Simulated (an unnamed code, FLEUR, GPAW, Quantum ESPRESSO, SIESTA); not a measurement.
# One structure in several programs: YSF (P4/nmm, 6 atoms in the cell)

Self-consistent single point.

```
CELL_PARAMETERS angstrom
      3.76469     0.00000     0.00000
      0.00000     3.76469     0.00000
      0.00000     0.00000     6.81165
ATOMIC_POSITIONS crystal
  Y  0.00000 0.50000 0.22723
  Y  0.50000 0.00000 0.77277
  S  0.00000 0.50000 0.64557
  S  0.50000 0.00000 0.35443
  F  0.00000 0.00000 0.00000
  F  0.50000 0.50000 0.00000
```

Shared settings, as the unnamed code writes them: kpoints.mp_grid.grid = 1 1 1; scf.occupations.method = fixed. Potentials and cutoffs stand in the table.

```json
[
 {"code": "Quantum ESPRESSO", "model": "PBEsol, SSSP 1.1.2 efficiency (PBE) pseudopotentials", "pressure (GPa)": "17.05", "largest force (eV/Å)": "3.313", "cutoff": "40 Ry"},
 {"code": "FLEUR", "model": "PBEsol, all-electron FLAPW (FLEUR), scalar-relativistic valence", "pressure (GPa)": "–", "largest force (eV/Å)": "3.352", "cutoff": "Kmax 3.9 1/bohr"},
 {"code": "SIESTA", "model": "GGA PBEsol, numerical atomic orbitals TZP, PseudoDojo PBEsol standard norm-conserving potentials (rewritten from UPF to PSML)", "pressure (GPa)": "16.09", "largest force (eV/Å)": "3.765", "cutoff": "grid 300 Ry"},
 {"code": "unnamed code", "model": "PBEsol, default PAW files made with PBE", "pressure (GPa)": "16.85", "largest force (eV/Å)": "3.309", "cutoff": "default"},
 {"code": "GPAW", "model": "PBEsol, GPAW PAW datasets PBEsol (made by gpaw-setup)", "pressure (GPa)": "–", "largest force (eV/Å)": "3.324", "cutoff": "950 eV"}
]
```

Size of the force on each atom (eV/Å): Sizes of forces hide their directions.

```json
[
 {"code": "Quantum ESPRESSO", "Y1": "3.313", "Y2": "3.313", "S3": "1.792", "S4": "1.792", "F5": "0.000", "F6": "0.000"},
 {"code": "FLEUR", "Y1": "3.352", "Y2": "3.352", "S3": "1.773", "S4": "1.773", "F5": "0.000", "F6": "0.000"},
 {"code": "SIESTA", "Y1": "3.765", "Y2": "3.765", "S3": "1.937", "S4": "1.937", "F5": "0.000", "F6": "0.000"},
 {"code": "unnamed code", "Y1": "3.309", "Y2": "3.309", "S3": "1.790", "S4": "1.790", "F5": "0.000", "F6": "0.000"},
 {"code": "GPAW", "Y1": "3.324", "Y2": "3.324", "S3": "1.767", "S4": "1.767", "F5": "0.000", "F6": "0.000"}
]
```

A dash marks a value that a program does not give, or that is left out as unsure.

The spread over the programs that give each value: pressure within 0.96 GPa; largest force within 0.456 eV/Å.

SIESTA uses small atom-centred bases, whose incompleteness enters pressures, forces and empty levels differently from a plane-wave cutoff. FLEUR treats all electrons, but the usual bases taken here (sphere radii, linearisation, local orbitals, empty states) were not tested for convergence, so the values are no reference for the others. The unnamed code's pressure is given at a fixed set of plane waves, as the other plane-wave codes print theirs; with its correction for the finite basis it is 17.15 GPa (the shift of 0.30 GPa shows how far the cutoff is from converged). The pressure of GPAW is left out: its cutoff lies under the one at which its stress was checked. In the force vectors, SIESTA (by 0.451) lies more than 0.08 eV/Å from the median of the plane-wave programs.

On the base mesh (6 6 4) the same programs gave: the unnamed code pressure -2.53 GPa, gap on the mesh 1.199 eV; Quantum ESPRESSO pressure -2.37 GPa, gap on the mesh 1.191 eV; SIESTA pressure -3.76 GPa.

The values differ from the base mesh's, so the mesh still matters here: the table compares the programs at equal settings.

The starting cell comes from a database of computed structures (which also holds hypothetical and non-ambient phases and stackings), without a prior relaxation at this level. Its lattice was rescaled by a random factor within 2.5 % of one.

Left out of this page: CP2K (on another mesh).

Keys are those of the unnamed code.
